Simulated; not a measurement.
A periodic model of amorphous Si30N40W:

```xyz
71
Lattice="9.3053 0.0000 0.0000 0.0000 9.3053 0.0000 0.0000 0.0000 9.3053" Properties=species:S:1:pos:R:3 pbc="T T T"
Si     8.8135     6.4190     0.5278
Si     1.1620     4.1096     0.0884
Si     3.6353     0.2060     8.0005
Si     1.1605     6.5696     7.1291
Si     4.0667     4.9130     1.6219
Si     7.8693     2.2773     1.0123
Si     3.3523     7.4359     3.8988
Si     1.0219     8.8390     8.9287
Si     1.6678     5.1479     2.2712
Si     5.5123     7.3998     2.1893
Si     8.3048     4.4719     8.1968
Si     4.5750     7.2548     6.6566
Si     4.3226     2.6129     5.9594
Si     5.0103     2.4332     0.4251
Si     2.3146     2.1552     7.8611
Si     5.4893     5.5349     4.4417
Si     7.4113     8.0154     4.4216
Si     5.7721     5.8202     8.9654
Si     0.0192     0.4404     6.8955
Si     6.0337     2.3174     3.3061
Si     9.2736     1.9687     3.8461
Si     8.5288     8.8066     2.2315
Si     0.9780     7.2294     4.4427
Si     8.0667     4.5282     2.8762
Si     3.4021     2.3823     3.0685
Si     2.0533     0.7174     5.0174
Si     6.2289     0.8578     7.7830
Si     7.2998     2.2907     6.0895
Si     3.4648     7.4906     0.9077
Si     8.6712     4.7629     5.2458
N      9.1551     5.5703     1.9861
N      7.0411     3.3499     2.1433
N      3.9471     8.1594     2.4621
N      3.7376     1.7143     8.8132
N      5.2105     5.6910     2.7158
N      2.2790     8.3288     4.9304
N      8.7559     1.2247     2.1611
N      7.7134     0.8335     7.0035
N      2.9853     3.9328     2.5065
N      0.4368     1.1436     5.4070
N      1.9631     1.6213     3.5740
N      4.7601     7.0888     4.9164
N      0.4498     5.6218     8.4990
N      6.5080     1.5832     0.0569
N      7.2544     5.2959     4.3031
N      5.4588     5.9613     7.3293
N      4.7915     2.0074     2.0464
N      0.5161     8.1450     7.4108
N      5.0700     8.8044     7.4424
N      8.8432     3.2768     9.2855
N      7.4188     5.6770     9.1323
N      2.6979     8.5132     9.0923
N      2.9349     6.4286     7.0617
N      0.9626     1.1302     8.2630
N      2.7624     5.9464     1.0399
N      5.7409     2.2653     6.8376
N      0.0203     3.7794     3.9044
N      2.0616     6.3034     3.5353
N      4.5962     2.1930     4.3387
N      4.5176     4.4758     5.4765
N      9.1975     8.1161     0.7620
N      3.0143     1.2216     6.4810
N      0.3491     6.1136     5.6755
N      6.9049     8.2244     2.6506
N      4.8497     4.2739     0.1008
N      2.1014     3.8076     7.9256
N      5.1513     7.1500     0.5156
N      7.3750     1.9664     4.4036
N      8.1254     3.8303     6.5977
N      9.0578     8.1430     3.7392
W      3.8710     4.6674     7.2464
```

Method: PBE, scalar-relativistic without spin-orbit coupling (plane waves to 420 eV, PAW). The usual formal charges leave 6 electrons over, so the level spacing at the Fermi energy parts defect or band states and needn't be the band gap.

Preparation: random packing, a CHGNet melt and quench, and a DFT relaxation. N atoms were pushed apart under 1.9 Å during the dynamics, to hinder bonds among them. The hot cell started wider than the set density and was brought back towards it in steps. It is the lowest in DFT energy of 2 quenches. It is a model cell: composition and starting density were chosen by hand, and all elements were melted together. No dispersion term was used. Its density started from a set value of 3.27 and ended at 3.27 g/cm³. Cooling (nominally 300 K/ps over its main leg) ran many orders faster than in experiment, which tends to leave more defects and strain. A cell of this size samples the disorder only roughly. The volume was held where the preparation left it, at a PBE pressure of 2.9 GPa. Stress components on the final sampling reach 4.6 GPa. On a 2×2×2 Γ-centred mesh force components of up to 0.18 eV/Å stay, since the relaxation ran on the zone centre alone. Cycles of charging lowered its energy after that relaxation.

Bonds are counted up to Si-Si 2.60 Å, Si-N 2.16 Å, Si-W 2.74 Å, N-N 1.70 Å, N-W 2.56 Å, W-W 3.04 Å. Two cations that share two anions don't count as bonded, nor two that share one unless they lie closer than Si-Si 2.38 Å, Si-W 2.66 Å, W-W 2.95 Å.

**Question.** Give the coordination numbers, mean bond lengths and angles.

**Answer.** 
- Mean coordination of Si by anions: 3.93 (1 with 2, 1 with 3, 27 with 4, 1 with 5); 3 close contacts or bonds to cations besides
- Mean coordination of N: 3.08 (37 with 3, 3 with 4)
- Mean coordination of W by anions: 5.00 (1 with 5); 1 close contacts or bonds to cations besides
- Mean Si-N bond: 1.769 Å (spread 0.068 Å, 118 counted)
- Mean N-W bond: 2.086 Å (spread 0.171 Å, 5 counted)
- Mean Si-Si bond: 2.470 Å (spread 0.000 Å, 1 counted)
- Bond angle at Si: mean 108.3°, spread 15.6°
- Bond angle at N: mean 115.1°, spread 18.3°
- Bond angle at W: mean 102.6°, spread 26.9°

**Question.** Which atoms depart from the most common coordination of their element?

**Answer.** Si9 has 5 (N58 1.76 Å, N39 1.81 Å, N55 1.83 Å, N31 1.89 Å, Si2 2.47 Å); Si13 has 5 (N59 1.70 Å, N56 1.70 Å, N60 1.93 Å, N62 1.98 Å, W71 2.47 Å); Si17 has 2 (N70 1.79 Å, N64 1.85 Å); Si21 has 5 (N57 1.81 Å, N40 1.83 Å, N37 1.91 Å, N68 1.98 Å, N41 2.04 Å); N43 has 4 (Si4 1.81 Å, Si1 1.82 Å, Si11 1.88 Å, Si2 1.90 Å); N62 has 4 (Si15 1.81 Å, Si26 1.82 Å, Si3 1.93 Å, Si13 1.98 Å); N65 has 4 (Si5 1.83 Å, Si18 1.85 Å, Si14 1.88 Å, W71 2.40 Å).

**Question.** What Bader charges do the atoms carry, from a run on the zone centre alone?

**Answer.** Means (range): Si +2.96 e (+1.50 to +3.14), N -2.27 e (-2.35 to -1.75), W +1.96 e (+1.96 to +1.96).
```
atom  charge (e)
----  ----------
Si1        +3.07
Si2        +1.84
Si3        +3.03
Si4        +3.10
Si5        +3.06
Si6        +3.08
Si7        +3.09
Si8        +3.10
Si9        +2.86
Si10       +3.09
Si11       +3.04
Si12       +3.04
Si13       +2.55
Si14       +3.09
Si15       +3.08
Si16       +3.05
Si17       +1.50
Si18       +3.14
Si19       +3.12
Si20       +2.97
Si21       +3.01
Si22       +3.10
Si23       +3.12
Si24       +3.05
Si25       +3.10
Si26       +3.09
Si27       +3.09
Si28       +3.08
Si29       +3.11
Si30       +3.09
N31        -2.27
N32        -2.29
N33        -2.33
N34        -2.33
N35        -2.30
N36        -2.33
N37        -2.26
N38        -2.35
N39        -2.30
N40        -2.32
N41        -2.24
N42        -2.29
N43        -2.33
N44        -2.30
N45        -2.26
N46        -2.07
N47        -2.27
N48        -2.34
N49        -2.32
N50        -2.30
N51        -2.33
N52        -2.34
N53        -1.88
N54        -2.30
N55        -2.30
N56        -2.31
N57        -2.27
N58        -2.32
N59        -2.28
N60        -1.75
N61        -2.33
N62        -2.33
N63        -2.34
N64        -2.30
N65        -2.22
N66        -2.08
N67        -2.33
N68        -2.23
N69        -2.31
N70        -2.34
W71        +1.96
```
